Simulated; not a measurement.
## A constructed model of the (111)A surface of zinc-blende ZnS (in the relaxation 2 S–Zn bonds formed), Zn-terminated, 2x2 S adatom started at T1 (on top of a Zn atom) and moved by the relaxation to T4 (bonded to three Zn atoms, over a second-layer S atom) (bottom of the slab: 2 H on 4 bottom sites)

The numbers are results of PBE (plane waves to 420 eV, PAW), not measurements.

Set-up: 35 atoms, 14.0 Å thick at the start with caps and adatoms; mesh 3x3x1; 0.025 eV smearing; dipole correction on; 8 atoms held, the rest relaxed; symmetry of the start imposed; no spin, no spin-orbit, no U. In PBE it lies 0.05 eV a 1x1 cell over the lowest computed structure of the same composition (2x2 S adatom at H3).

```json
{
 "gap_of_the_slab_on_its_k_mesh": "1.51 eV",
 "highest_filled_level_below_the_top_vacuum_level": "5.83 eV",
 "energy_released_by_relaxation": "3.11 eV",
 "cost": "about 90 core-minutes (a rough figure)"
}
```
